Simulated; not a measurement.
**What W on a C site, symmetric start does to SiC**

Consider a 24-atom supercell of SiC in the wurtzite structure (space group P6_3mc, No. 186; a = 3.092 Å, c = 5.074 Å) at its relaxed geometry.

Now apply this change: one C atom is replaced by W, atoms relaxed at fixed cell.

All numbers come from PBE (PAW; 420 eV plane waves; no SOC). Settings: 4×4×5 k-points, 0.01 eV Fermi–Dirac smearing.

```tsv
quantity	base	changed	shift
pressure	0.0 GPa	11.1 GPa	+11.1 GPa
gap of the supercell	2.31 eV	0.25 eV	-2.053 eV
total moment of the cell	–	0.0 μB	–
energy gained by relaxation	–	12.23 eV	–
largest displacement of a host atom from its site in the perfect cell	–	0.49 Å	–
shift of the substituted atom off its lattice site	–	1.00 Å	–
```

The magnetic state is the one reached from the starting moments; the real material's order can differ, and small cells can't hold many antiferromagnetic ones. The cell is small, so the values are those of an ordered compound at a high defect concentration; dilute-limit values will differ. W started on the ideal C site, but the defect cell has no symmetry (P1), so none held it there, and it moved 1.00 Å away. With W present, leaving out spin-orbit coupling can change the band edges. Seeded moments were not kept for W on a C site. The defect cell is spin-polarised and ends with 0.0 μB.
